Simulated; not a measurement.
The starting structures come from a database of crystals and need not be the phases stable at ambient conditions.

 Where the default PAW files enter, the runs use the earlier of the program's two default sets.

Given:

```
WO3
1.0
    5.20732     0.00000     0.00000
    0.00000     5.30584     0.00000
    0.00000    -0.20165     7.69055
W O
4 12
Cartesian
  3.81004   3.81277   5.51228
  1.39728   1.29142   2.17827
  1.20638   1.19059   6.02354
  4.00094   3.91360   1.66700
  5.02694   2.39336   1.66124
  0.18038   2.71083   6.02931
  2.42328   2.81165   2.18404
  2.78404   2.29253   5.50651
  1.65124   1.33415   0.04660
  3.55608   3.77004   7.64394
  4.25490   3.87086   3.79867
  0.95242   1.23333   3.89188
  5.01319   0.01837   6.02762
  0.19413   5.08582   1.66293
  2.40953   4.98499   5.50820
  2.79779   0.11920   2.18235
```

Space group of this cell: P2_1/c. The cell is taken as given; by PBEsol its mean pressure is -1.8 GPa.

These are PBEsol (plane waves, PAW) values and carry that method's errors.

The current runs along the normal of the first two printed vectors; no spin-orbit coupling. Scaled by the factor s: both lengths across the current (ions clamped). Meshes 6×6×4 and 6×6 across the current in all rows.

```
s     mean pressure (GPa)  slowest mid-gap decay constant κ (1/Å)
----  -------------------  --------------------------------------
0.98                  9.2                                   0.284
1.00                 -1.8                                   0.275
1.02                -10.4                                       ?
```

Task: Take the slope of the slowest mid-gap decay constant κ against ln s from the two given rows, extrapolate to s = 1.02, and say what the run there gives.

Result: Slope = (0.284 − 0.275) / ln 0.98 = -0.445 1/Å. The line gives 0.275 + (-0.445) × ln 1.02 = 0.266 1/Å. The run gives 0.266 1/Å, as the line does.
